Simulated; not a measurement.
Base system: Rh in the fcc (Cu type) structure (space group Fm-3m, No. 225; a = 3.832 Å; relaxed with 0.1 eV smearing). Axes: x, y, z lie along the cube axes.

Calculations: PBE (PAW, no spin-orbit coupling), earlier PAW set.

A first run, uniaxial strain ε_zz = +2.20 %, gives secant values C11 ≈ 380 GPa and C12 ≈ 160 GPa from its stress. A second run applies isotropic strain −2.08 %.

Question: What does linear elasticity predict for the bulk modulus −ΔP/(ΔV/V₀) in the second run, and what does the run give?

Answer: Linear elasticity: (C11 + 2 C12)/3 = 230 GPa. The run gives 310 GPa; any difference comes from nonlinear terms at these strains and numerical noise.

No phonon test of stability was made. All final runs are without spin polarisation. Rh lies near a magnetic instability that expansion can trigger; it was not tested.
